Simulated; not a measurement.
System: CsCl-type TlI (high-temperature phase). Method: HSE06-D3(BJ) (PAW).

Run with plane-wave cutoff 460 eV, 6×6×6 k mesh, Fermi–Dirac smearing 0.01 eV, scalar-relativistic PAW data made under PBE.

Cell (relaxed at this level):

```
TlI
1.0
    4.13940     0.00000     0.00000
    0.00000     4.13940     0.00000
    0.00000     0.00000     4.13940
Tl I
1 1
Cartesian
  0.00000   0.00000   0.00000
  2.06970   2.06970   2.06970
```

Q: What does this level give for the bulk modulus, band gap, smallest direct gap on the k points sampled and Γ–Γ gap?

A: 
bulk modulus: 22.0 GPa
band gap: 2.03 eV
smallest direct gap on the k points sampled: 2.48 eV
Γ–Γ gap: 7.73 eV

Spin–orbit coupling is not included; with these elements it can move the gap by several tenths of an eV or more.

The computed numbers hold no vibrational or temperature effects.

Cost on a shared machine: around 10 core-minutes (rough).

The program is a first-principles code.
